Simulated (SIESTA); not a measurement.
A self-consistent single point of KNbO3 (P4mm, 5 atoms in the cell) with SIESTA.

Level of theory: GGA PBE, numerical atomic orbitals DZP, PseudoDojo PBE standard norm-conserving potentials (rewritten from UPF to PSML) (SIESTA).

The change in words: lattice scaled by 0.98. Reference geometry:
```
CELL_PARAMETERS angstrom
      4.06273     0.00000     0.00000
      0.00000     4.06273     0.00000
      0.00000     0.00000     4.16126
ATOMIC_POSITIONS crystal
  K  0.50000 0.50000 0.49995
  Nb 0.00000 0.00000 0.01492
  O  0.50000 0.00000 0.97414
  O  0.00000 0.50000 0.97414
  O  0.00000 0.00000 0.47165
```

Reference input (self-consistent single point, DFT, GGA PBE, numerical atomic orbitals DZP, PseudoDojo PBE standard norm-conserving potentials (rewritten from UPF to PSML)): XC.functional = GGA; XC.authors = PBE; potentials = PseudoDojo PBE standard; PAO.BasisSize = DZP; PAO.EnergyShift = 0.01 Ry; MeshCutoff = 300 Ry; kgrid.MonkhorstPack = 7 7 7; OccupationFunction = FD; ElectronicTemperature = 10 K; MaxSCFIterations = 150; SCF.Mixer.Method = Pulay; SCF.Mixer.Weight = 0.1. This run's input differs from it in these lines:

```diff
@@ -13,5 +13,5 @@
 %block LatticeVectors
-     7.677448908    0.000000000    0.000000000
-     0.000000000    7.677448908    0.000000000
-     0.000000000    0.000000000    7.863637954
+     7.523899212    0.000000000    0.000000000
+     0.000000000    7.523899212    0.000000000
+     0.000000000    0.000000000    7.706365497
 %endblock LatticeVectors
```

The program printed (abridged):

```
        iscf     Eharris(eV)        E_KS(eV)     FreeEng(eV)     dDmax    Ef(eV) dHmax(eV)
   scf:    1    -3810.613308    -3848.946401    -3848.946401  0.659506 -3.591778 17.173933
   scf:    2    -3862.542260    -3856.116545    -3856.116545  0.076163 -5.199492 13.458481
   scf:    3    -3862.438661    -3864.651812    -3864.651812  0.237397 -5.382502  3.415846
   scf:    4    -3860.415683    -3863.976236    -3863.976236  0.142950 -5.974868  5.733014
   scf:    5    -3866.096267    -3865.285836    -3865.285836  0.082052 -5.236596  1.684301
   [... 6 lines left out ...]
   scf:   12    -3865.427215    -3865.427207    -3865.427207  0.000179 -5.754556  0.005121
   scf:   13    -3865.427208    -3865.427208    -3865.427208  0.000058 -5.755590  0.002114
   scf:   14    -3865.427208    -3865.427208    -3865.427208  0.000046 -5.756100  0.000250
   scf:   15    -3865.427208    -3865.427208    -3865.427208  0.000005 -5.756053  0.000006
SCF Convergence by DM+H criterion
max |DM_out - DM_in|         :     0.0000049119
max |H_out - H_in|      (eV) :     0.0000059454
SCF cycle converged after 15 iterations

Using DM_out to compute the final energy and forces

siesta: E_KS(eV) =            -3865.4272

siesta: E_KS - E_eggbox =     -3865.4272

siesta: Atomic forces (eV/Ang):
     1   -0.000000   -0.000000   -0.030602
     2    0.000000    0.000000   -0.238819
     3   -0.000000    0.000000   -0.058750
     4   -0.000000   -0.000000   -0.058750
     5   -0.000000    0.000000    0.391250
   Tot    0.000000    0.000000    0.004329
   Max    0.391250
   Res    0.120541    sqrt( Sum f_i^2 / 3N )
   Max    0.391250    constrained

Stress tensor Voigt[x,y,z,yz,xz,xy] (kbar):      -77.66      -77.66      -81.49        0.00       -0.00        0.00
   [... lines left out ...]
siesta: FreeEng =     -3865.427208
   [... lines left out ...]
siesta:    -0.048472    0.000000    0.000000
siesta:     0.000000   -0.048472    0.000000
siesta:    -0.000000    0.000000   -0.050863

siesta: Cell volume =         64.645595 Ang**3

siesta: Pressure (static):
siesta:                Solid            Molecule  Units
siesta:           0.00053660          0.00052546  Ry/Bohr**3
siesta:           0.04926873          0.04824535  eV/Ang**3
siesta:          78.93720310         77.29757475  kBar
```

The run converged in 15 iterations. Against the reference run the free energy rises by 12.0 meV/atom, the pressure goes from -2.67 to 7.89 GPa, the largest force goes from 0.445 to 0.391 eV/Å and the gap on the mesh goes from 1.280 to 1.397 eV.

The starting cell comes from a database of computed structures (which also holds hypothetical and non-ambient phases and stackings), without a prior relaxation at this level. Its lattice was rescaled by a random factor within 2.5 % of one. For this run, on top of that: lattice scaled by 0.98. Values carry the incompleteness of an atom-centred basis. The basis of the alkali or alkaline-earth atoms may lack their empty d shell, which can raise the gap. With a pressure of about 8 GPa the cell is away from its equilibrium volume at this level.

Cost on one core of a shared machine: roughly 60 s.
